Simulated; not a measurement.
# 1T (CdI2-type) MgCl₂

The numbers are results of PBE0 (PAW), not measurements.

Run with plane-wave cutoff 500 eV, 12×12×4 k mesh (along the axes of the cell as run), gaussian smearing 0.02 eV, scalar-relativistic PAW data made under PBE.

Cell: relaxed with r²SCAN: a = 3.641 Å, b = 3.641 Å, c = 6.083 Å, α = 90.00°, β = 90.00°, γ = 120.00°.

```json
{
  "band_gap": "7.74 eV (on the SCF k mesh)"
}
```

Note: the cell comes from a level without a dispersion term, which matters for the spacing of layers, chains or molecules; cell and atoms aren't relaxed at this level (largest force component 0.06 eV/Å); the cell has widely spaced layers and the level no dispersion term, so their spacing and the moduli can rest on weak binding.

Computed values are for the static lattice.

The program is a quantum-chemistry and plane-wave code.
